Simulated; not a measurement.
AlN (Cmc2_1), PBE with spin-orbit coupling, rigid bands run with an electronic-structure code: Condition of this run: uniaxial stress along a of 9 GPa (compression positive) (the target of the relaxation). band gap 4.32 eV, N_c = 4.33e18 cm⁻³ and N_v = 1.43e20 cm⁻³ at 300 K, conductivity masses along z (a = (3.03, 0.00, 0.00) Å; b = (-1.52, 2.72, 0.00) Å; c = (0.00, 0.00, 5.01) Å) of 0.298 mₑ (electrons) and 2.30 mₑ (holes). Take k_BT = 0.02585 eV.

Problem. What thermal injection velocity √(2k_BT/πm) limits a ballistic channel along the direction named?

Solution. 9.86e6 cm/s for electrons and 3.55e6 cm/s for holes, a ratio of √(m_h/m_e) = 2.78, for dilute carriers.

Problem. Find the intrinsic carrier density and the intrinsic Fermi level.

Solution. n_i = √(N_c N_v) exp(−E_g/2k_BT) = 2.49e19 × exp(−83.55) = 1.3e-17 cm⁻³. The level lies (k_BT/2) ln(N_v/N_c) = 45 meV from mid-gap (positive towards the conduction band). Each 0.1 eV added to the gap lowers n_i by a factor of 6.9.

Problem. A film of it is 5 nm thick, with its normal along the direction named. Estimate the confinement energies in an infinite well.

Solution. ħ²π²/(2m t²) = 0.376 eV·nm²/(m/mₑ × t²) gives 50.5 meV for electrons and 6.54 meV for holes, so the gap would widen to about 4.38 eV. Finite barriers and nonparabolic bands lower this, and with several valleys or bands the heaviest mass along the normal sets the lowest level, not this average.

Rigid, parabolic bands with the computed gap; masses take one relaxation time for all states. Geometry: cell and atoms relaxed with PBEsol.
